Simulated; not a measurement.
Consider the following.

End structure of a slab of composition GeH (8 atoms a cell, 9.9 Å from the lowest to the highest atom), a constructed model, named by its composition alone, at the in-plane lattice given:

```xyz
8
Lattice="4.0600 0.0000 0.0000 2.0300 3.5161 0.0000 0.0000 0.0000 27.0000" Properties=species:S:1:pos:R:3 pbc="T T T"
Ge     0.0000     0.0000     9.5761
Ge     2.0300     1.1720    10.3132
H      0.0000     0.0000     8.0238
H      2.0300     1.1720    11.8658
Ge     0.0000     0.0000    15.5868
Ge     2.0300     1.1720    16.3239
H      0.0000     0.0000    14.0342
H      2.0300     1.1720    17.8762
```

Model: 8-atom slab, 6x6x1 mesh, Fermi-Dirac 0.025 eV, dipole correction, all atoms relaxed; start symmetry kept, larger cells not searched; no spin, no spin-orbit, no U.

What highest filled level below the top vacuum level does PBE give?

4.92 eV

What gap of the slab on its k-mesh does PBE give?

0.98 eV
